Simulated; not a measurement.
The program is run on the (110) slab of MoSe2 (cut from a parent of space group no. 194; 24 atoms in the cell), and the run fails. The aim is a self-consistent single point with DFT, PBE, plane waves, PAW files.

Cell that was meant: a = 5.8473 Å, b = 14.1053 Å, c = 14.9891 Å, α = 90.00°, β = 90.00°, γ = 90.00°.

Part of the input:

Input:
```yaml
  xc: pbe
  pseudopotentials: { paw: { folder: ./paw }, kind: paw }
efield:
  axis: 1
  dipole_correction: true
scf:
  occupations: { method: methfessel_paxton, width: 0.2 }
```

Log, with long lists cut:

```
WARN dft: RAYON_NUM_THREADS=1 ignored (pool sized by the plan → 1); use --threads N
Pseudopotentials: kind: paw
Pseudopotential: Mo, paw, valence charge 14
Pseudopotential: Se, paw, valence charge 16
Crystal: 24 atoms, lattice volume = 1236.267 Å³
Basis set: ecut = 420 eV, 24171 PW (Γ), exchange–correlation on 80×192×216 points (8 copies of the dense FFT grid, shifted against one another)
Bands: 221, of which v1, the nominal top of the filled ones, is band 184 counted from 1 (183 counted from 0)
Symmetry: 2 space group operations
k-points: 2 of 3 (time reversal used)
Initial density: superposition of atomic densities (neutral atoms: chi_scale 0, normalization atom)
Initial wavefunctions: pseudopotential atomic-orbital guess
Eigensolver: davidson
Functional: x = pbe(κ = 0.804, μ = 0.2195149727645171), c = pbe(β = 0.06672455060314922)
all-band conjugate gradients solve this SCF's bands
Error: efield: ion 8 (Se) at fractional coordinate 0.0833 along the field axis lies inside the sawtooth ramp with 2 of the planes that the density is read on at each end, [0.9000, 0.1000] — the ramp must sit in vacuum (an ion there feels the fictitious reversed slope); set or move the ramp (efield.ramp_position / ramp_width) or move the geometry
```

Task: From the messages shown, name the fault and mend the input.

Result: The fault is a dipole correction along a periodic direction; here the program stops on it instead of giving results. To fix it, set the axis across the vacuum. The program stopped before any SCF iteration.

An input that runs soundly differs in these lines (not the only fix; some lines may just follow from the change or write a value another way):
```diff
-  axis: 1
+  axis: 3
```

With that input, the run converged in 12 iterations: free energy E − TS (on the zero of these files) -127153.2617 eV; largest force (vector length) 2.229 eV/Å (DFT, PBE, plane waves, PAW files).

On the sound input: the starting cell comes from a database of computed structures (which also holds hypothetical and non-ambient phases and stackings), without a prior relaxation at this level. The slab is cut from that crystal, and its faces are unrelaxed. Its lattice was rescaled in the plane by a random factor within 2.5 % of one. Spin polarisation is off. Forces in this geometry exceed 1 eV/Å.
